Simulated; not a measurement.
A self-consistent single point of Tl (P-3m1, 2 atoms in the cell) with the unnamed code

Method: PBE (plane waves, PAW; the unnamed code).

Input:

Unnamed-code input:
```yaml
# Tl
crystal:
  lattice:
    - [1.724810, -2.987459, 0.000000]
    - [1.724810, 2.987459, 0.000000]
    - [0.000000, 0.000000, 5.503440]
  atoms:
    - { symbol: Tl, position: [0.333333, 0.666667, 0.259085] }
    - { symbol: Tl, position: [0.666667, 0.333333, 0.750000] }
basis:
  ecutwfc: 30.9 Ry
kpoints:
  mp_grid: { grid: [11, 11, 6] }
hamiltonian:
  xc: pbe
  pseudopotentials: { kind: paw }
scf:
  occupations: { method: gaussian, width: 0.0073 Ry }
output:
  forces: true
  eigenvalues: true
  stress: true
```

Log, with long lists cut:

```
WARN the atoms were moved onto the symmetric positions of the space group found under crystal.symmetry.tolerance 1.0e-5 (fractional …
WARN dft: RAYON_NUM_THREADS=1 ignored (pool sized by the plan → 1); use --threads N
Pseudopotentials: kind: paw
Pseudopotential: Tl, paw, valence charge 13
Crystal: 2 atoms, lattice volume = 56.716 Å³
Basis set: ecut = 420.4159175005146 eV, 1099 PW (Γ), exchange–correlation on 48×48×80 points (8 copies of the dense FFT grid, shifted against one another)
Bands: 17, of which v1, the nominal top of the filled ones, is band 13 counted from 1 (12 counted from 0)
Symmetry: 12 space group operations
Space group: P-3m1 (ITA 164), of the structure as read, at distance tolerance 3.8e-5 Å
k-points: 84 of 726
Initial density: superposition of atomic densities (neutral atoms: chi_scale 0, normalization atom), corrected by the library's trained network
Initial wavefunctions: pseudopotential atomic-orbital guess
Eigensolver: davidson
Functional: x = pbe(κ = 0.804, μ = 0.2195149727645171), c = pbe(β = 0.06672455060314922)
SCF iter   1: F=—  HF=-22888.249191 eV  |F-HF|=—  |Δ(HF+E_count)|=         —  Δρ=6.58e-4  dr2=3.21e-4  ethr=1.77e-3  ⟨swp⟩=5.8  Hψ=7035  notcnv=0
all-band conjugate gradients solve this SCF's bands
preconditioner: auto → Kerker (q_TF=auto, 2.396 Å⁻¹)
SCF iter   2: F=—  HF=-22888.247416 eV  |F-HF|=—  |Δ(HF+E_count)|=   1.78e-3  Δρ=4.28e-4  dr2=1.47e-4  ethr=1.23e-6  ⟨swp⟩=2.0  Hψ=2938  notcnv=0
SCF iter   3: F=—  HF=-22888.247442 eV  |F-HF|=—  |Δ(HF+E_count)|=   2.62e-5  Δρ=1.45e-4  dr2=1.65e-5  ethr=5.64e-7  ⟨swp⟩=2.5  Hψ=2115  notcnv=0
SCF iter   4: F=—  HF=-22888.247435 eV  |F-HF|=—  |Δ(HF+E_count)|=   7.21e-6  Δρ=5.64e-5  dr2=1.27e-6  ethr=6.36e-8  ⟨swp⟩=3.0  Hψ=2507  notcnv=0
iter 5 did not close the SCF: its close was put off for the readings that it lacked (scf_convergence_deferred on its scf_iter line)
SCF iter   5: F=-22888.247436 eV  HF=-22888.247436 eV  |F-HF|=3.76e-9  |Δ(HF+E_count)|=   5.22e-7  Δρ=1.01e-5  dr2=6.20e-8  ethr=4.89e-9  ⟨swp⟩=2.0  Hψ=2499  notcnv=0
SCF iter   6: F=-22888.247436 eV  HF=-22888.247436 eV  |F-HF|=4.05e-9  |Δ(HF+E_count)|=   2.25e-8  Δρ=3.55e-6  dr2=8.14e-9  ethr=2.38e-10  ⟨swp⟩=2.6  Hψ=4776  notcnv=0
SCF 1 converged in 6 iterations: F = -22888.247436 eV  dr2 = 8.14e-9
SCF converged after 6 iterations
Free energy (F): -22888.247436 eV
Harris-Foulkes:  -22888.247436 eV  (|F-HF|=4.05e-9)
Internal energy: -22888.241247 eV  (E = F + TS)
E sigma→0 (E₀):  -22888.244341 eV
Entropy (-TS):   -0.006189 eV (-3.094 meV/atom)
Fermi energy:    10.506657 eV
--- Per-component energies (eV) ---
  E_band       = 18.932400
  E_kinetic    = 668.048483
  E_local      = -1739.655778  (includes V_loc(G=0)·N_el)
  E_nonlocal   = 634.278709
  E_hartree    = 643.280821
  E_xc         = -462.035486
  E_vxc        = -285.066537  (∫ρ·V_xc dr)
  E_paw        = -20328.148765  (= ΣΔE_a)
  E_vpaw       = -545.230403  (= ΣTr[D̂ρ^β])
  E_aug_tail   = 0.000067  (compensation charges beyond the density's cutoff)
  E_ewald      = -2304.009298
  E_smearing   = -0.006189  (= −TS)
  E_closure    = -0.000000  (closes the sum)
  Σ components = -22888.247436   (vs F -22888.247436, Δ=0.00e0)
--- Forces (eV/Å), atoms counted from 1 ---
  atom   1  Tl     0.00000000    -0.00000000    -0.14526708
  atom   2  Tl     0.00000000     0.00000000     0.14526708
  max |Σ_I F_I| component: 9.25e-18 eV/Å
--- Stress (GPa, compression-positive) ---
        3.443885       0.000000       0.000000
       -0.000000       3.443885       0.000000
        0.000000       0.000000       3.830463
  P = ⅓ Tr σ = 3.5727 GPa (35.727 kbar)
  The stress holds the Pulay correction. Without it, at fixed plane waves, as pw.x and ABINIT print it: P = 3.5259 GPa
--- Band table (eV; the first three rows and the last of 84) ---
  k-point 0: bands = ["-1.3016", "-1.0606", "-1.0466", "-1.0466", "-0.9962", "-0.9962", "-0.9235", "-0.9235", "-0.5796", "-0.5796", "0.4338", "5.4604", "7.6733", "18.5428", "18.5428", "20.6439", "20.6439"]
  k-point 1: bands = ["-1.2817", "-1.0723", "-1.0723", "-1.0661", "-1.0095", "-1.0095", "-0.8739", "-0.8739", "-0.5898", "-0.5898", "0.5876", "4.4334", "9.0051", "18.6652", "18.6652", "19.7509", "20.4979"]
  k-point 2: bands = ["-1.2291", "-1.0943", "-1.0919", "-1.0919", "-1.0459", "-1.0459", "-0.7823", "-0.7823", "-0.6247", "-0.6247", "1.0633", "3.0441", "11.3066", "16.8312", "19.0141", "19.0141", "20.0883"]
  k-point 83: bands = ["-1.2340", "-1.2263", "-1.0348", "-0.9805", "-0.9237", "-0.8896", "-0.7875", "-0.7780", "-0.5652", "-0.5647", "6.3430", "6.4065", "9.3473", "9.4185", "11.1183", "11.2906", "18.1294"]
```

The run converged in 6 iterations.

The starting cell has typed, rounded lattice constants, without a prior relaxation at this level. Its lattice was rescaled by up to half a per cent. One atom was moved a little off its site on purpose. Spin-orbit coupling is off. With a pressure of about 4 GPa the cell is away from its equilibrium volume at this level. The unnamed code's pressure includes its estimate of the finite-basis (Pulay) stress.
